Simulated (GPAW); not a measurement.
GPAW run on BP (F-43m, 2 atoms in the cell): zone-centre phonon calculation.

Computed with GPAW with PBE, real-space grid, GPAW PAW datasets PBE (gpaw-data 1.0.1).

```xyz
2
Lattice="0.0000 2.2814 2.2814 2.2814 0.0000 2.2814 2.2814 2.2814 0.0000" Properties=species:S:1:pos:R:3 pbc="T T T"
B      0.0000     0.0000     0.0000
P      1.1407     1.1407     1.1407
```

Reference input (self-consistent single point, DFT PBE, real-space grid, GPAW PAW datasets PBE (gpaw-data 1.0.1)): mode = fd; h = 0.2 Å; xc = PBE; kpts = 7 7 7; mesh shift (steps) = 0 0 0; occupations.name = fermi-dirac; occupations.width = 0.05 eV; nbands = -4; convergence.bands = -2; symmetry.symmorphic = false; symmetry.tolerance = 0.0005; maxiter = 150. This run's input differs from it in these lines:

```diff
@@ -1,2 +1,3 @@
 from ase import Atoms
+from ase.vibrations import Vibrations
 from gpaw import GPAW, FermiDirac
@@ -12,9 +13,9 @@
 calc = GPAW(mode='fd',
-            h=0.2,
+            h=0.239,
             xc='PBE',
             kpts=(7, 7, 7),
-            occupations=FermiDirac(0.05),
+            occupations=FermiDirac(0.0),
             nbands=-4,
-            convergence={'bands': -2},
-            symmetry={'symmorphic': False, 'tolerance': 0.0005},
+            convergence={'density': 1e-05, 'bands': -2},
+            symmetry={'point_group': False},
             maxiter=150,
@@ -30 +31,6 @@
 
+vib = Vibrations(atoms, delta=0.02)
+vib.run()
+vib.summary()
+frequencies = vib.get_frequencies()
+
```

Output, abridged:

```
     iter     time        total  log10-change:
                         energy   eigst   dens
iter:   1 --:--:--   -13.299760   +1.51
iter:   2 --:--:--   -13.278985   +0.72  -0.72
iter:   3 --:--:--   -12.880437   +0.39  -0.74
iter:   4 --:--:--   -12.815374   +0.02  -1.02
iter:   5 --:--:--   -12.799803   -0.53  -1.24
iter:   6 --:--:--   -12.800892   -0.91  -1.80
iter:   7 --:--:--   -12.797363c  -1.28  -1.74
iter:   8 --:--:--   -12.794325   -1.44  -1.78
iter:   9 --:--:--   -12.794276c  -1.86  -2.74
iter:  10 --:--:--   -12.794279c  -2.13  -3.35
iter:  11 --:--:--   -12.794280c  -2.39  -3.36
   [... lines left out ...]
iter:  20 --:--:--   -12.794281c  -4.70  -4.41
iter:  21 --:--:--   -12.794281c  -4.93  -4.55
iter:  22 --:--:--   -12.794281c  -5.16  -4.51
iter:  23 --:--:--   -12.794281c  -5.43  -4.97
iter:  24 --:--:--   -12.794281c  -5.61  -5.02c
iter:  25 --:--:--   -12.794281c  -5.85  -5.04c
iter:  26 --:--:--   -12.794281c  -6.06  -5.30c
iter:  27 --:--:--   -12.794281c  -6.50  -5.29c
iter:  28 --:--:--   -12.794281c  -6.72  -6.08c
iter:  29 --:--:--   -12.794281c  -6.85  -6.09c
iter:  30 --:--:--   -12.794281c  -7.07  -6.21c
iter:  31 --:--:--   -12.794281c  -7.27  -6.26c
iter:  32 --:--:--   -12.794281c  -7.60c -6.28c
Converged after 32 iterations.

Dipole moment: (-4.716075, -4.716075, -4.716075) |e|*Ang

Energy contributions relative to reference atoms: (reference = -9972.403226)

Kinetic:        +12.033688
Potential:      -10.677786
External:        +0.000000
XC:             -14.288943
Entropy (-ST):   +0.000000
Local:           +0.138761
SIC:             +0.000000
--------------------------
Free energy:    -12.794281
Extrapolated:   -12.794281

Showing only first 2 kpts
 Kpt  Band  Eigenvalues  Occupancy
  0     2      7.99783    2.00000
  0     3      7.99783    2.00000
  0     4     11.37534    0.00000
  0     5     11.37709    0.00000

  1     2      7.47387    2.00000
  1     3      7.47826    2.00000
  1     4     11.92606    0.00000
  1     5     12.08985    0.00000

Fermi level: 8.63093

Gap: 1.266 eV
Transition (v -> c):
   [... lines left out ...]
Direct gap: 3.378 eV
Atomic positions and initial magnetic moments
Free energy:    -12.789806
Fermi level: 8.70350
Gap: 1.111 eV
Direct gap: 3.125 eV
Atomic positions and initial magnetic moments
Free energy:    -12.790101
Fermi level: 8.70560
Gap: 1.109 eV
   [... lines left out ...]
Direct gap: 3.125 eV
Transition at: (s=0, k=0, n=3, [0.00, 0.00, 0.00])

Forces in eV/Ang:
  0 B     0.00700    0.00700    0.37773
  1 P    -0.00719   -0.00719   -0.36911

---------------------
  #    meV     cm^-1
---------------------
  0   14.1     113.9
  1   14.1     113.9
  2   15.0     120.8
  3  102.2     823.9
  4  102.2     823.9
  5  102.5     826.7
---------------------
Zero-point energy: 0.175 eV
```

The run converged in 32 iterations. 

Summary of the result:
```
Property                                                                         Value
--------------------------------------------------------  ----------------------------
Largest force (vector length)                                               0.013 eV/Å
Zone-centre frequencies (cm⁻¹; negative means imaginary)  114, 114, 121, 824, 824, 827
```

The three lowest modes are the acoustic ones, which must be zero at the zone centre. Their 114 to 121 cm⁻¹ are an artefact of the coarse real-space grid: the energy changes slightly as atoms move relative to the grid points, and no acoustic sum rule was imposed. The force of 0.013 eV/Å, which should vanish by symmetry, and the small splitting of the optical modes come from the grid too; LO–TO splitting isn't included.

The starting cell has typed, rounded lattice constants, without a prior relaxation at this level. Its lattice was rescaled by up to half a per cent. The log's line on a gap gives a spacing of levels on this mesh, which the program prints for metals too.

Cost on one core of a shared machine: roughly 10 min.
